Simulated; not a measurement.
Results of PBEsol (plane waves, PAW) for MgCN2 (R-3m, No. 166, 4 atoms in the cell; start mp-9166).

Settings: plane-wave cutoff 500 eV, 14×14×14 k mesh, Fermi–Dirac smearing 0.05 eV, scalar-relativistic PAW data made under PBE.

Cell (relaxed at this level):

```cif
data_C3Mg3N6
_chemical_formula_sum 'Mg3 C3 N6'
_space_group_name_H-M_alt 'R-3m :H'
_space_group_IT_number 166
_space_group_name_Hall '-R 3 2"'
_cell_length_a 3.26148
_cell_length_b 3.26148
_cell_length_c 14.14645
_cell_angle_alpha 90.000
_cell_angle_beta 90.000
_cell_angle_gamma 120.000
loop_
_atom_site_label
_atom_site_type_symbol
_atom_site_symmetry_multiplicity
_atom_site_Wyckoff_symbol
_atom_site_fract_x
_atom_site_fract_y
_atom_site_fract_z
_atom_site_occupancy
Mg1 Mg 3 a 0.00000 0.00000 0.00000 1
C1 C 3 b 0.00000 0.00000 0.50000 1
N1 N 6 c 0.00000 0.00000 0.41310 1
```
(The calculation used a cell of 4 atoms; values per cell refer to that cell.)

### Question
Give the computed band gap.

### Answer

* **band gap**: 3.67 eV (on the SCF k mesh)

Note: the relaxation could not lower the start's symmetry, so the cell can be a saddle point above a distorted one.

The computed numbers hold no vibrational or temperature effects.

Computing time: roughly 30 core-seconds.

A start named mp-… is a Materials Project structure, which need not be a measured phase.
